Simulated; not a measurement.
Band offset of BeTe/ZnS (110) on ZnS by the potential line-up, from a (110) superlattice of 7 layers of BeTe and 7 of ZnS (both in the zinc blende type), in-plane lattice that of ZnS; the cell holds Be7Te7Zn7S7. Offsets are the edge of ZnS less that of BeTe.

Levels used, each named beside its values: PBE (plane waves to 420 eV, PAW); HSE06 (plane waves to 420 eV, PAW). Geometries and values that name no level are of the first. Spin–orbit coupling is left out; with elements this heavy it can move edges by tenths of an eV. Its k-point mesh 6×5×1, Fermi–Dirac width 0.01 eV. HSE06 ran on meshes of its own (5×4×5); its edges and gaps are taken over the mesh and over extra points off it, mostly where PBE has its edges.

The bulk edges of BeTe are for a crystal strained to ZnS in the plane and relaxed along the normal, so they don't give the gap of unstrained BeTe.

| quantity (eV) | BeTe (strained) | ZnS |
|---|---|---|
| valence edge over the bulk's mean potential (HSE06) | 1.125 | 1.463 |
| conduction edge over the same (HSE06) | 3.098 | 4.689 |

In the superlattice the mean electrostatic potential energy in ZnS lies -2.044 eV against that in BeTe (PBE).

Problem. Work out the offsets and the type of alignment.

Solution. Valence: 1.463 − (1.125) + (-2.044) = -1.71 eV. Conduction: 4.689 − (3.098) + (-2.044) = -0.45 eV. The junction is type II (staggered).
